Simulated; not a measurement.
We consider spinel CdAl₂O₄, described by revPBE (PAW).

Run with plane-wave cutoff 520 eV, 8×8×8 k mesh, Fermi–Dirac smearing 0.01 eV, scalar-relativistic PAW data made under PBE.

Cell (relaxed at this level):

```cif
data_Al16Cd8O32
_chemical_formula_sum 'Al16 Cd8 O32'
_space_group_name_H-M_alt 'Fd-3m :1'
_space_group_IT_number 227
_space_group_name_Hall 'F 4d 2 3 -1d'
_cell_length_a 8.51881
_cell_length_b 8.51881
_cell_length_c 8.51881
_cell_angle_alpha 90.000
_cell_angle_beta 90.000
_cell_angle_gamma 90.000
loop_
_atom_site_label
_atom_site_type_symbol
_atom_site_symmetry_multiplicity
_atom_site_Wyckoff_symbol
_atom_site_fract_x
_atom_site_fract_y
_atom_site_fract_z
_atom_site_occupancy
Al1 Al 16 c 0.12500 0.12500 0.12500 1
Cd1 Cd 8 b 0.50000 0.50000 0.50000 1
O1 O 32 e 0.35478 0.35478 0.35478 1
```
(The calculation used a cell of 14 atoms; values per cell refer to that cell.)

Estimate the bulk modulus, band gap and pressure derivative B′ of the bulk modulus that the calculation returns.


bulk modulus: 165 GPa
band gap: 2.67 eV
pressure derivative B′ of the bulk modulus: 4.3

Note: the volume lies 6 % above that of the published cell.

Spin–orbit coupling is not included.

Computed values are for the static lattice.
